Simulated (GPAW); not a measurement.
Several settings converged on HfC (I4mm, 2 atoms in the cell)

```
CELL_PARAMETERS angstrom
      0.00000     2.33160     2.33160
      2.33160     0.00000     2.33160
      2.33160     2.33160     0.00000
ATOMIC_POSITIONS crystal
  Hf 0.01072 0.01072 0.98928
  C  0.50000 0.50000 0.50000
```

Base method: LDA (Perdew-Wang 92), real-space grid, GPAW PAW datasets LDA (gpaw-data 1.0.1) (GPAW 25.7.0).

Base settings: mode = fd; h = 0.2 Å; xc = LDA; kpts = 6 6 6; mesh shift (steps) = 0 0 0; occupations.name = fermi-dirac; occupations.width = 0.1 eV; nbands = -6; convergence.density = 1e-05 e/electron; convergence.energy = 1e-05 eV/electron.

**Shifted k-point meshes**

In this ladder: kpts_shift = 0.5 0.5 0.5.

Only quantities that move along the ladder and can be compared are tabulated.

```csv
kpts,free energy less the last step's (meV/atom),largest difference of a force vector from the last step's (eV/Å)
2 2 2,-55.71,0.209
4 4 4,18.85,0.031
6 6 6,3.95,0.021
8 8 8,0.29,0.004
10 10 10,-0.28,0.004
13 13 13,0.00,0.000
```

Coarsest kpts that holds the forces within 0.01 eV/Å of the last step, with all finer ones: 8 8 8; the step before is off by 0.021 eV/Å.

Coarsest kpts that holds the free energy within 5 meV/atom of the last step, with all finer ones: 6 6 6; the step before is off by 19 meV/atom.

**The width of Fermi-Dirac smearing**

In this ladder: kpts = 10 10 10.

Narrow widths need finer meshes than wide ones, so the last steps can hold mesh noise.

Only quantities that move along the ladder and can be compared are tabulated; pressure and forces are left out, as mesh noise rules them at narrow widths.

| occupations.width | free energy less the last step's (meV/atom) | energy extrapolated to zero width less the last step's (meV/atom) |
|---|---|---|
| 1 eV | -479.85 | 122.00 |
| 0.5 eV | -81.87 | 18.95 |
| 0.3 eV | -23.05 | 2.57 |
| 0.2 eV | -8.19 | 0.28 |
| 0.1 eV | 0.00 | 0.00 |

Widest occupations.width that holds the free energy within 5 meV/atom: not settled: the last two steps still differ by 8.2 meV/atom, over half the tolerance, so the ladder does not show it.

Widest occupations.width that holds the energy extrapolated to zero width within 1 meV/atom of the last step, with all finer ones: 0.2 eV; the step before is off by 2.6 meV/atom.

The extrapolation to zero width removes most of the smearing's effect on the energy.

**The setting conv density**

Moved along: convergence.energy, convergence.eigenstates.

The mesh stays at the base's, so the ladder's end is converged at best in this setting alone.

Only quantities that move along the ladder and can be compared are tabulated.

| convergence.density | largest difference of a force vector from the last step's (eV/Å) |
|---|---|
| 0.01 e/electron | 0.035 |
| 0.001 e/electron | 0.012 |
| 0.0001 e/electron | 0.000 |
| 1e-05 e/electron | 0.000 |
| 1e-06 e/electron | 0.000 |
| 1e-07 e/electron | 0.000 |

Coarsest convergence.density that holds the forces within 0.005 eV/Å of the last step, with all finer ones: 0.0001 e/electron; the step before is off by 0.012 eV/Å.

On the base run: the starting cell has typed, rounded lattice constants, without a prior relaxation at this level. Its lattice was rescaled by up to half a per cent. One atom was moved a little off its site on purpose.

Left out of this page: 2 runs of the series outside the window shown, repeating another row's setting, or not comparable.
